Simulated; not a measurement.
Starting structure for O on the 1x1 (100) surface of rock-salt TiC (cut with top plane C + Ti), one in a 1x1 cell, started at the site 'bridge C-Ti (span 2.2 Å)'.

Host crystal: rock-salt TiC, a metal or without a clear band gap (PBE).

```xyz
9
Lattice="3.0639 0.0000 0.0000 0.0000 3.0639 0.0000 0.0000 0.0000 25.5000" Properties=species:S:1:pos:R:3 pbc="T T T"
C      0.0000     0.0000     9.4610
Ti     1.5320     1.5320     9.5815
C      1.5320     1.5320    11.6665
Ti     0.0000     0.0000    11.6842
C      0.0000     0.0000    13.8335
Ti     1.5320     1.5320    13.8158
C      1.5320     1.5320    16.0390
Ti     0.0000     0.0000    15.9185
O      0.7660     0.7660    17.9590
```

Calculation: PBE (plane waves to 420 eV, PAW).

Slab: 9 atoms, 6.6 Å thick at the start under the adsorbate (thin: gaps and levels are the slab's own); k 10x10x1, smearing 0.1 eV, dipole-corrected; 4 atoms held, the rest relaxed; symmetry of the start imposed; no spin, no spin-orbit, no U, no dispersion correction. Held atoms (counted from 1): 1, 2, 3, 4.

Task: Which atoms move most when this structure relaxes, how far, and what energy is gained?

Result: the energy falls by 3.95 eV; the adsorbate paired with a surface C atom. At the end it is bonded to C + 3 Ti. In PBE it is, or lies within 0.03 eV of, the lowest of the starts that converged. Moves over a fifth of the largest (Å, atoms counted from 1):…

```csv
atom,Δx,Δy,Δz
O9,0.40,0.40,-0.79
```

Path of the relaxation:

```csv
step,E − E_final (eV),largest force component (eV/Å)
1,3.954,4.414
2,2.587,4.978
3,1.430,4.215
4,0.450,2.061
6,0.045,0.388
7,0.014,0.219
8,0.000,0.056
9,0.000,0.025
```
